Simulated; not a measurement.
Base system: InP in the zinc blende structure (space group F-43m, No. 216).

```xyz
2
Lattice="0.0000 2.9799 2.9799 2.9799 0.0000 2.9799 2.9799 2.9799 0.0000" Properties=species:S:1:pos:R:3 pbc="T T T"
P      4.4698     4.4698     4.4698
In     0.0000     0.0000     0.0000
```

Cartesian axes are those of the cell as printed.

Calculations: PBE (PAW, without spin-orbit coupling), earlier PAW set.

One thing is altered: uniaxial strain ε_zz = +1.82 %, all other strain components held at zero, atoms relaxed at fixed cell.

Question: Predict the stress tensor and what it implies for the stiffness.

Answer: Stress of the strained cell less that of the base (GPa, compression positive):
```
  -0.78    0.00    0.00
   0.00   -0.78    0.00
   0.00    0.00   -1.55
```

Then −Δσ_ii/ε with ε = 0.0182 gives secant stiffness values (nonlinear terms included at this strain): C33 ≈ 85 GPa, C13 ≈ 43 GPa and C23 ≈ 43 GPa.

Whether these cells are dynamically stable was not tested.
